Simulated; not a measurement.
## Point defect S_N in beta Si3N4

Calculation: PBE, PAW (plane waves to 420 eV). The supercell holds 84 host sites (1×1×3 repeats of a cell of 28 atoms), with a 2×2×2 shifted k-point sampling for the final energies. Site at the start: the N(1) site. Charged cells carry a point-charge image correction with potential alignment at far atoms. Dielectric constants: PBE linear response of the host. Host gap at this level: 4.25 eV. A cell of this size leaves errors of a few tenths of an eV. The semilocal functional narrows the gap, so deep levels can fall outside it. Spin–orbit coupling is left out. Each state is the lowest found from its start.

Formation energies E_f are given with the Fermi level at the valence-band maximum. Chemical conditions: Si-rich (Δμ(N) = -1.86 eV, Δμ(S) = -1.03 eV, bounded by SiS2 (Ibam); only phases computed here count, gases as isolated molecules at 0 K). Reference phases: N: N2 molecule in a box, S: S8 molecule in a box.

In at least one state atoms left their starting sites on relaxation (a large move, or an atom on the emptied site), so the name describes the start.

Charges with a result: +1, 0, −1. Others weren't obtained, and one of them could lie lower, also by skipping a charge.

| charge | moment (μB) | largest move off a lattice site (Å) | image correction with alignment (eV) | E_f, Si-rich (eV) |
|---|---|---|---|---|
| +1 | not spin-polarised | 0.37 | 0.35 | 1.05 |
| 0 | 1.0 | 1.26 | 0.00 | 4.18 |
| −1 | not spin-polarised | 1.63 | 0.08 | 6.72 |

Transition levels above the valence-band maximum: ε(+1/0) = 3.12 eV; ε(0/−1) = 2.54 eV. On the lower envelope of the bound states, inside the gap: (+1/−1) at 2.83 eV; the others aren't thermodynamic.

Flagged in the runs: a doubtful potential alignment, a host whose relaxation on this sampling wasn't shown to rest.

All states together cost around 110 core-minutes (rough).
